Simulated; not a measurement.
# Band gap (eV)

Cell A: CdSe (zinc blende, F-43m), 2 atoms in the cell, k-point mesh 10×10×10 on the run's own vectors. Conventional cell: a = b = c = 6.197 Å, α = β = γ = 90.00°.

Cell B: CdSe (wurtzite, P6₃mc), 4 atoms in the cell, k-point mesh 12×12×6 on the run's own vectors. Conventional cell: a = 4.3830 Å, b = 4.3830 Å, c = 7.1553 Å, α = 90.00°, β = 90.00°, γ = 120.00°.

Computed with an electronic-structure code (plane waves, PAW), its PAW set soft_1, cutoff 420 eV, 500 eV for r2SCAN. The structures are at rest with PBE; other levels are single points on them. HSE06 runs on coarser k-point meshes, which give the PBE gaps of the finer ones within 0.03 eV. Neutral cells; Fermi-Dirac smearing of at most 0.05 eV in the solids, energies taken to zero width. The lattices are those relaxed with PBE, so at other levels the solids can be strained, which adds to the spread. Spin-orbit coupling is left out. A dispersion term ran beside these levels; it doesn't touch the electrons. Gaps are highest filled to lowest empty Kohn-Sham level on the run's k-point mesh, states of defects and surfaces included; edges off the mesh make the true gap smaller, and under 0.08 eV counts as none.

| system | PBE | r2SCAN | HSE06 |
|---|---|---|---|
| A | 0.49 (direct) | 0.97 (direct) | (withheld) |
| B | 0.54 (direct) | 1.02 (direct) | 1.46 |

Task: Fill in the missing entries.

Result: 
- A, HSE06: 1.41

The program is a code for electronic structure.
